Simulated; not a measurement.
Abridged output:

```
Pseudopotential: B, paw_fr, valence charge 3
Pseudopotential: As, paw_fr, valence charge 15
non-collinear run that drives no moment, with spin-orbit …
Crystal: 6 atoms, lattice volume = 74.574 Å³
Basis set: ecut = 420 eV, 1441 PW (Γ), exchange–correlation on 48×48×100 points (8 copies of the dense FFT grid, shifted against one another)
Bands: 66, of which v1, the nominal top of the filled ones, is band 54 counted from 1 (53 counted from 0)
Symmetry: 12 space group operations + 12 with time reversal
k-points: 48 of 605 (time reversal used)
Functional: x = pbesol(κ = 0.804, μ = 0.12345679012345678), c = pbesol(β = 0.046)
SCF iter   1: F=—  HF=-14896.345849 eV  |F-HF|=—  |Δ(HF+E_count)|=         —  Δρ=6.85e-2  dr2=3.98e0  dr2_m=0.00e0 (ungated)  ethr=3.10e-3  |M|=0.00e0 ∫|m|=0.00e0 μB  |m|>n=0.0e0 m-floor=0.0e0 τ_xc=0.0e0  β_m=0.30  ⟨swp⟩=5.7  Hψ=13144  notcnv=0  defer=1
spin=Noncollinear: Resta preconditioning applied to the charge; magnetization (m_x, m_y, m_z) channels mix plain (no charge-response kernel on spin).
SCF iter   2: F=—  HF=-14895.627509 eV  |F-HF|=—  |Δ(HF+E_count)|=   7.18e-1  Δρ=4.53e-2  dr2=1.58e0  dr2_m=0.00e0 (ungated)  ethr=3.10e-3  |M|=0.00e0 ∫|m|=0.00e0 μB  |m|>n=0.0e0 m-floor=0.0e0 τ_xc=0.0e0  β_m=0.55  ⟨swp⟩=2.0  Hψ=4144  notcnv=0  defer=234
SCF 1 converged in 9 iterations: F = -14895.163505 eV  dr2 = 7.16e-11
SCF converged after 9 iterations
Magnetization: |M| = 0.0000 μB,  M = (+0.0000, +0.0000, +0.0000) μB
Absolute magnetization: 0.0000 μB (∫|m|)
Free energy (F): -14895.163505 eV
Internal energy: -14895.163367 eV  (E = F + TS)
E sigma→0 (E₀):  -14895.163436 eV
Entropy (-TS):   -0.000138 eV (-0.023 meV/atom)
Fermi energy:    13.244133 eV
--- Forces (eV/Å), atoms counted from 1 ---
  atom   1  B      0.00000000     0.00000000     0.00000000
  atom   2  B     -0.00000000    -0.00000000    -0.00000000
  atom   3  B     -0.00000000    -0.00000000    -0.00000000
  atom   4  As     0.00000000    -0.00000000     0.00000000
  atom   5  As    -0.00000000    -0.00000000     0.00000000
  atom   6  As    -0.00000000     0.00000000     0.00000000
--- Stress (GPa, compression-positive) ---
       -0.011319      -0.000000      -0.000000
       -0.000000      -0.011319       0.000000
       -0.000000       0.000000       4.995733
  P = ⅓ Tr σ = 1.6577 GPa (16.577 kbar)
```

### Question
What was computed, and what are the main results?

### Answer
A hypothetical hexagonal structure of BAs (space group P6_422, No. 181; not the known zinc-blende phase), 6 atoms in the cell, with PBEsol, with spin-orbit coupling. The last SCF converged to F = -14895.163505 eV, or -2482.5273 eV per atom, under a uniaxial compressive stress of 5 GPa along z, with almost none in the plane (mean pressure 1.66 GPa). The total energy compares only with runs of the same code, potentials and settings.

This is a single point on a geometry relaxed under that load with PBEsol without spin-orbit coupling. Relaxations keep the symmetry that start and load share; stability was not tested.
